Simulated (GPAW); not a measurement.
**GPAW run on SiOs (P2_13, 8 atoms in the cell): self-consistent single point**

Method of the run: LDA (Perdew-Wang 92), GPAW PAW datasets LDA (gpaw-data 1.0.1) (plane waves; GPAW).

This input was run:

```python
from ase import Atoms
from ase.units import GPa
from gpaw import GPAW

atoms = Atoms(['Si', 'Si', 'Si', 'Si', 'Os', 'Os', 'Os', 'Os'],
              cell=[[4.729000, 0.000000, 0.000000],
                    [0.000000, 4.729000, 0.000000],
                    [0.000000, 0.000000, 4.729000]],
              scaled_positions=[[0.840000, 0.840000, 0.840000],
                                [0.660000, 0.160000, 0.340000],
                                [0.340000, 0.660000, 0.160000],
                                [0.160000, 0.340000, 0.660000],
                                [0.140000, 0.140000, 0.140000],
                                [0.360000, 0.860000, 0.640000],
                                [0.640000, 0.360000, 0.860000],
                                [0.860000, 0.640000, 0.360000]],
              pbc=True)

calc = GPAW(mode={'name': 'pw', 'ecut': 550},
            xc='LDA',
            kpts=(5, 5, 5),
            occupations={'name': 'fermi-dirac', 'width': 0.1},
            nbands=-12,
            convergence={'density': 1e-05, 'energy': 1e-05},
            symmetry={'symmorphic': False, 'tolerance': 0.0005},
            maxiter=100,
            txt='-')

atoms.calc = calc

energy = atoms.get_potential_energy()
print('Energy (eV):', round(energy, 6))
forces = atoms.get_forces()
print('Forces (eV/Ang):')
print(forces.round(5))
stress = atoms.get_stress()
print('Stress (GPa, Voigt):', (stress / GPa).round(4))
```

The program printed (abridged):

```
Input parameters:
  convergence: {density: 1e-05,
                energy: 1e-05}
  kpts: [5 5 5]
  maxiter: 100
  mode: {ecut: 550,
         name: pw}
  nbands: -12
  occupations: {name: fermi-dirac,
                width: 0.1}
  symmetry: {symmorphic: False,
             tolerance: 0.0005}

species:
  Si:
    name: Silicon
    Z: 14.0
    valence: 4
    core: 10
    charge: 0.0
    file: Si.LDA.gz

    # Using partial waves for Si as LCAO basis

  Os:
    name: Osmium
    Z: 76.0
    valence: 14
    core: 62
    charge: 0.0
    file: Os.LDA.gz

    # Using partial waves for Os as LCAO basis

Reference energy: -1906063.458533  # eV

Spin-paired calculation

Convergence criteria:
 Maximum [total energy] change in last 3 cyles: 1e-05 eV / valence electron
 Maximum integral of absolute [dens]ity change: 1e-05 electrons / valence electron
 Maximum integral of absolute [eigenst]ate change: 4e-08 eV^2 / valence electron
 Maximum number of scf [iter]ations: 100

Symmetries present (total): 12
Symmetries with fractional translations: 9
125 k-points: 5 x 5 x 5 Monkhorst-Pack grid
11 k-points in the irreducible part of the Brillouin zone
       k-points in crystal coordinates                weights
   0:     0.00000000    0.00000000    0.00000000          1/125
   1:     0.20000000    0.00000000    0.00000000          6/125
   2:     0.20000000    0.20000000    0.00000000         12/125
   [... 8 lines left out ...]

Wave functions: Plane wave expansion
  Cutoff energy: 550.000 eV
  Number of coefficients (min, max): 3071, 3116
  Pulay-stress correction: 0.000000 eV/Ang^3 (de/decut=0.000000)

Occupation numbers: Fermi-Dirac:
  width: 0.1000  # eV

Eigensolver

Densities:
  Coarse grid: 28*28*28 grid
  Fine grid: 56*56*56 grid
  Total Charge: 0.000000

Density mixing:
  Method: separate
  Backend: pulay
  Linear mixing parameter: 0.05
  old densities: 5
  Damping of long wavelength oscillations: 50

Hamiltonian:
  XC and Coulomb potentials evaluated on a 56*56*56 grid
  External potential:
    NoExternalPotential

Number of atoms: 8
Number of atomic orbitals: 64
Number of bands in calculation: 48
Number of valence electrons: 72
Bands to converge: occupied

Density initialized from atomic densities
  48 bands from LCAO basis set

Atomic positions and initial magnetic moments

Positions:
   0 Si     3.972360    3.972360    3.972360    ( 0.0000,  0.0000,  0.0000)
   1 Si     3.121140    0.756640    1.607860    ( 0.0000,  0.0000,  0.0000)
   2 Si     1.607860    3.121140    0.756640    ( 0.0000,  0.0000,  0.0000)
   3 Si     0.756640    1.607860    3.121140    ( 0.0000,  0.0000,  0.0000)
   4 Os     0.662060    0.662060    0.662060    ( 0.0000,  0.0000,  0.0000)
   5 Os     1.702440    4.066940    3.026560    ( 0.0000,  0.0000,  0.0000)
   6 Os     3.026560    1.702440    4.066940    ( 0.0000,  0.0000,  0.0000)
   7 Os     4.066940    3.026560    1.702440    ( 0.0000,  0.0000,  0.0000)

Unit cell:
           periodic     x           y           z      points  spacing
  1. axis:    yes    4.729000    0.000000    0.000000    28     0.1689
  2. axis:    yes    0.000000    4.729000    0.000000    28     0.1689
  3. axis:    yes    0.000000    0.000000    4.729000    28     0.1689

  Lengths:   4.729000   4.729000   4.729000
  Angles:   90.000000  90.000000  90.000000

Effective grid spacing dv^(1/3) = 0.1689

     iter     time        total  log10-change:
                         energy   eigst   dens
iter:   1 --:--:--   -77.298276
iter:   2 --:--:--   -77.710637   -0.28  -1.26
iter:   3 --:--:--   -77.557637   -1.42  -1.26
iter:   4 --:--:--   -77.390115   -1.63  -1.35
iter:   5 --:--:--   -77.358392   -2.91  -1.96
iter:   6 --:--:--   -77.378964   -2.20  -2.03
iter:   7 --:--:--   -77.357158   -2.92  -2.24
iter:   8 --:--:--   -77.360417   -3.56  -2.37
iter:   9 --:--:--   -77.355724   -3.84  -2.47
iter:  10 --:--:--   -77.355906   -3.69  -2.65
iter:  11 --:--:--   -77.356097c  -4.74  -3.23
iter:  12 --:--:--   -77.355976c  -5.79  -3.59
iter:  13 --:--:--   -77.355946c  -6.49  -3.67
iter:  14 --:--:--   -77.356034c  -5.84  -3.70
iter:  15 --:--:--   -77.355983c  -6.68  -3.78
iter:  16 --:--:--   -77.355944c  -6.65  -3.82
iter:  17 --:--:--   -77.355969c  -6.91  -3.91
iter:  18 --:--:--   -77.355967c  -7.96c -4.20
iter:  19 --:--:--   -77.355968c  -6.96  -4.29
iter:  20 --:--:--   -77.355968c  -8.04c -4.55
iter:  21 --:--:--   -77.355966c  -8.33c -4.61
iter:  22 --:--:--   -77.355960c  -8.08c -4.65
iter:  23 --:--:--   -77.355963c  -8.47c -4.74
iter:  24 --:--:--   -77.355962c  -9.33c -4.87
iter:  25 --:--:--   -77.355963c  -9.24c -4.92
iter:  26 --:--:--   -77.355963c  -9.51c -5.04c

Converged after 26 iterations.

Dipole moment: (0.000000, 0.000000, -0.000000) |e|*Ang

Energy contributions relative to reference atoms: (reference = -1906063.458533)

Kinetic:        +52.059599
Potential:      -41.655715
External:        +0.000000
XC:             -86.600721
Entropy (-ST):   -0.063969
Local:           -1.127143
SIC:             +0.000000
--------------------------
Free energy:    -77.387948
Extrapolated:   -77.355963

Showing only first 2 kpts
 Kpt  Band  Eigenvalues  Occupancy
  0    34     13.15202    1.90154
  0    35     13.15202    1.90154
  0    36     14.64344    0.00001
  0    37     14.64344    0.00001

  1    34     13.14655    1.90653
  1    35     13.20943    1.83161
  1    36     14.10310    0.00286
  1    37     14.36826    0.00020

Fermi level: 13.44810

Gap: 0.398 eV
Transition (v -> c):
  (s=0, k=2, n=35, [0.20, 0.20, 0.00]) -> (s=0, k=6, n=36, [0.40, 0.20, 0.00])
Direct/indirect transitions are different
Direct gap: 0.504 eV
Transition at: (s=0, k=4, n=35, [0.40, 0.00, 0.00])
Energy (eV): -77.355963

Forces in eV/Ang:
  0 Si   -0.10816   -0.10816   -0.10816
  1 Si    0.10816    0.10816   -0.10816
  2 Si   -0.10816    0.10816    0.10816
  3 Si    0.10816   -0.10816    0.10816
  4 Os   -0.45626   -0.45626   -0.45626
  5 Os    0.45626    0.45626   -0.45626
  6 Os   -0.45626    0.45626    0.45626
  7 Os    0.45626   -0.45626    0.45626

Stress tensor:
     0.048012     0.000000     0.000000
     0.000000     0.048012    -0.000000
     0.000000    -0.000000     0.048012
Stress (GPa, Voigt): [ 7.6924  7.6924  7.6924 -0.      0.      0.    ]
```

The run converged in 26 iterations. GPAW prints stress with tension positive.

The starting cell comes from a database of published, mostly measured structures (it also holds non-ambient and calculated ones), without a prior relaxation at this level. Spin-orbit coupling is off. Spin polarisation is off. With a pressure of about -8 GPa the cell is away from its equilibrium volume at this level. The log's line on a gap gives a spacing of levels on this mesh, which the program prints for metals too.
